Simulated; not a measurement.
Step by step: formation energy of Cs4Si23 (Pm-3n) from the elements

We look at the formation energy of Cs4Si23 (Pm-3n) from the elements. Reaction: 4 Cs (bcc) + 23 Si (diamond) → Cs4Si23 (Pm-3n). A negative value means that the right-hand side lies lower. The value is per atom of the solid.

Cs4Si23 (Pm-3n), 54 atoms in the cell; this is a structure built by hand that this text hasn't matched to a measured one. Conventional cell: a = b = c = 10.5008 Å, α = β = γ = 90.00°.

Method: PAW, neutral cells at 0 K with nuclei at rest, on structures from PBE. The program runs with its default PAW set. Other levels take these structures. The lattices are those relaxed with PBE, so at other levels the solids can be strained. Larger cells are relaxed from a start prepared with the learned potential CHGNet, on a coarser mesh till forces fall under 0.03 eV/Å, which some starts already meet. A dispersion term (D3(BJ), or D4 for r2SCAN) was computed beside these levels and is taken off wherever the name lacks it. Spin-orbit coupling is left out.

Total energies of the cells in eV, at zero smearing width. They compare only within one column; the weights balance every element.

```json
[
 {"cell": "Cs4Si23 (Pm-3n)", "atoms": "54", "weight": "+1", "r2SCAN": "-74882.75646"},
 {"cell": "Cs (bcc)", "atoms": "1", "weight": "−8", "r2SCAN": "-5685.92245"},
 {"cell": "Si (diamond)", "atoms": "2", "weight": "−23", "r2SCAN": "-1278.13039"}
]
```

r2SCAN: (-74882.75646) − 8 × (-5685.92245) − 23 × (-1278.13039) = 1.622 eV; dividing by 54 atoms gives 0.03 eV/atom.

What follows from the r2SCAN value: A formula unit of Cs4Si23 has 27 atoms, so it forms with 0.0300 × 27 = 0.810 eV, or 78.2 kJ/mol at 96.485 kJ/mol per eV.
